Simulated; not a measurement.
Start of a relaxation of Ba(Ti,Pb)O3 alloy cell Ba2PbTiO6 (perovskite start), prepared with a machine-learned potential:

```
CELL_PARAMETERS angstrom
      4.27005     4.26601    -0.00556
     -4.30721     4.30302    -0.00203
     -0.00371    -0.00771     8.29147
ATOMIC_POSITIONS crystal
  Ba 0.00396 0.98225 0.01279
  Ba 0.00633 0.98430 0.48625
  Ba 0.49904 0.48346 0.01306
  Ba 0.50030 0.48364 0.48684
  Ti 0.50627 0.95794 0.25044
  Pb 0.50329 0.99704 0.75006
  Ti 0.99888 0.45744 0.24950
  Pb 0.00162 0.49690 0.74981
  O  0.50706 0.01605 0.01800
  O  0.49954 0.02571 0.48210
  O  0.99816 0.52560 0.01818
  O  0.00468 0.51588 0.48194
  O  0.27115 0.77034 0.25055
  O  0.30711 0.69509 0.74930
  O  0.77206 0.25980 0.24894
  O  0.69942 0.30208 0.75061
  O  0.23425 0.27030 0.24637
  O  0.19785 0.19529 0.75457
  O  0.73321 0.76065 0.25466
  O  0.80545 0.80186 0.74597
```

The numbers are results of PBE (plane waves to 420 eV, PAW), not measurements. Scalar-relativistic, without spin–orbit coupling; the runs are not spin-polarised. Its k-point mesh 5×5×4, Fermi–Dirac width 0.05 eV.

Held fixed: nothing of the cell; free forces relaxed under 0.03 eV/Å.

Problem. What does it relax into, and how much energy is released?

Solution. The energy falls by 0.041 eV per 20-atom cell. The end has space group Pc at a tight tolerance, but is Pmc2₁ within the small leftover displacements of the relaxation.

```
CELL_PARAMETERS angstrom
      4.22039     4.22014    -0.00028
     -4.27015     4.26981    -0.00040
     -0.00009    -0.00089     8.33625
ATOMIC_POSITIONS crystal
  Ba 0.00387 0.98531 0.01620
  Ba 0.00407 0.98545 0.48377
  Ba 0.50105 0.48531 0.01619
  Ba 0.50096 0.48547 0.48377
  Ti 0.50226 0.96037 0.25000
  Pb 0.50290 0.99790 0.74999
  Ti 0.00271 0.46037 0.24998
  Pb 0.00208 0.49789 0.74999
  O  0.50330 0.01654 0.01906
  O  0.50231 0.01673 0.48093
  O  0.00165 0.51671 0.01907
  O  0.00265 0.51658 0.48093
  O  0.26127 0.77202 0.24982
  O  0.30843 0.69370 0.75019
  O  0.77339 0.25851 0.25015
  O  0.69781 0.30427 0.74982
  O  0.24367 0.27203 0.24976
  O  0.19655 0.19370 0.75033
  O  0.73155 0.75852 0.25025
  O  0.80715 0.80425 0.74971
```
